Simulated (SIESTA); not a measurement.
A self-consistent single point of a sheet of TiS2 (3 atoms in the cell) with SIESTA.

Method: GGA PBE, numerical atomic orbitals DZP, PseudoDojo PBE standard norm-conserving potentials (rewritten from UPF to PSML) in SIESTA 5.4.2.

The change in words: lattice scaled in the plane by 0.98. Reference geometry:
```yaml
crystal:
  lattice:
    - [3.42375, 0.00000, 0.00000]
    - [-1.71187, 2.96505, 0.00000]
    - [0.00000, 0.00000, 16.78371]
  atoms:
    - { symbol: Ti, position: [0.99754, 0.99573, 0.50225] }
    - { symbol: S, position: [0.33380, 0.66061, 0.58227] }
    - { symbol: S, position: [0.66866, 0.34366, 0.41548] }
```

Reference input (self-consistent single point, DFT, GGA PBE, numerical atomic orbitals DZP, PseudoDojo PBE standard norm-conserving potentials (rewritten from UPF to PSML)): XC.functional = GGA; XC.authors = PBE; potentials = PseudoDojo PBE standard; PAO.BasisSize = DZP; PAO.EnergyShift = 0.01 Ry; MeshCutoff = 350 Ry; kgrid.MonkhorstPack = 8 8 1; OccupationFunction = MP; OccupationMPOrder = 0; ElectronicTemperature = 1578.21 K; MaxSCFIterations = 150; SCF.Mixer.Method = Pulay. This run's input differs from it in these lines:

```diff
@@ -12,4 +12,4 @@
 %block LatticeVectors
-     3.423749000    0.000000000    0.000000000
-    -1.711874000    2.965053000    0.000000000
+     3.355274000    0.000000000    0.000000000
+    -1.677637000    2.905752000    0.000000000
      0.000000000    0.000000000   16.783707000
@@ -18,5 +18,5 @@
 %block AtomicCoordinatesAndAtomicSpecies
-    -0.001126416   -0.012660776    8.429616841  1
-     0.011973181    1.958737732    9.772682642  2
-     1.701026523    1.018979009    6.973277801  2
+    -0.001103885   -0.012407561    8.429616841  1
+     0.011733393    1.919563017    9.772682642  2
+     1.667005814    0.998599450    6.973277801  2
 %endblock AtomicCoordinatesAndAtomicSpecies
```

Output, abridged:

```
        iscf     Eharris(eV)        E_KS(eV)     FreeEng(eV)     dDmax    Ef(eV) dHmax(eV)
   scf:    1    -2195.849020    -2210.520572    -2210.520572  1.711334 -4.344410 16.579984
   scf:    2    -2215.752718    -2215.868941    -2215.876638  0.316142 -5.262812  2.162966
   scf:    3    -2216.201656    -2216.149852    -2216.157295  0.066049 -5.079774  0.949874
   scf:    4    -2216.266049    -2216.239110    -2216.246491  0.037080 -5.096468  0.476714
   scf:    5    -2216.296444    -2216.277098    -2216.284313  0.015986 -5.086789  0.190840
   [... 2 lines left out ...]
   scf:    8    -2216.283323    -2216.278478    -2216.285744  0.005662 -5.177677  0.299088
   scf:    9    -2216.280756    -2216.279756    -2216.287060  0.002205 -5.169156  0.184881
   scf:   10    -2216.280535    -2216.280491    -2216.287850  0.003173 -5.157238  0.001374
   scf:   11    -2216.280492    -2216.280491    -2216.287850  0.000037 -5.157146  0.000382
SCF Convergence by DM+H criterion
max |DM_out - DM_in|         :     0.0000370101
max |H_out - H_in|      (eV) :     0.0003819278
SCF cycle converged after 11 iterations

Using DM_out to compute the final energy and forces

siesta: E_KS(eV) =            -2216.2805

siesta: E_KS - E_eggbox =     -2216.2805

siesta: Atomic forces (eV/Ang):
     1    0.029908    0.037053   -0.836123
     2   -0.097787    0.145853    1.100349
     3    0.068911   -0.182148   -0.263411
   Tot    0.001032    0.000757    0.000816
   Max    1.100349
   Res    0.477294    sqrt( Sum f_i^2 / 3N )
   Max    1.100349    constrained

Stress tensor Voigt[x,y,z,yz,xz,xy] (kbar):      -11.66      -14.23      -18.21       -4.53        2.27       -0.78
(Free)E + p*V (eV/cell)    -2214.7863
Target enthalpy (eV/cell)    -2216.2879

   [... lines left out ...]
siesta: FreeEng =     -2216.287850
   [... lines left out ...]

siesta: Cell volume =        163.634331 Ang**3

siesta: Pressure (static):
siesta:                Solid            Molecule  Units
siesta:           0.00009994          0.00005398  Ry/Bohr**3
siesta:           0.00917629          0.00495653  eV/Ang**3
siesta:          14.70203009          7.94123365  kBar

siesta: Electric dipole (a.u.)  =    0.000000   -0.000000    0.040947
siesta: Electric dipole (Debye) =    0.000000   -0.000000    0.104078
```

The run converged in 11 iterations. Against the reference run the free energy goes up by 6.3 meV/atom and the largest force goes from 0.747 to 1.114 eV/Å.

The starting cell was generated: these elements placed on a structure prototype, without a prior relaxation; it need not be a known phase or ordering of this composition. Its atoms were displaced at random. For this run, on top of that: lattice scaled in the plane by 0.98. Spin polarisation is off, so a magnetic state, if there is one, cannot be reached. Values carry the incompleteness of an atom-centred basis. Forces in this geometry exceed 1 eV/Å.
